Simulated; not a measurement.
Consider a (001) superlattice of 12 layers of CaS and 4 of ScAs (both in the rock salt type), in-plane lattice that of CaS; the cell holds Ca12S12Sc4As4.

Calculation: PBE (plane waves to 420 eV, PAW). Scalar-relativistic, without spin–orbit coupling. Its k-point mesh 9×9×1, Fermi–Dirac width 0.05 eV.

**Question.** Predict its period and gap.

**Answer.** 
- period: 45.15 Å
- in-plane lattice vector: 4.039 Å
- strain of bulk ScAs held on this lattice, in plane and along the normal: +4.16 %, then -1.34 %
- PBE gap of the superlattice by band count: about 0.09 eV on this k-point mesh, which misses the zone's edges and corner, so that the true PBE gap may be smaller or absent
- band offsets: not given, since the middle of a layer isn't like its bulk (the averaged potential bends, or planes rumple or pair)
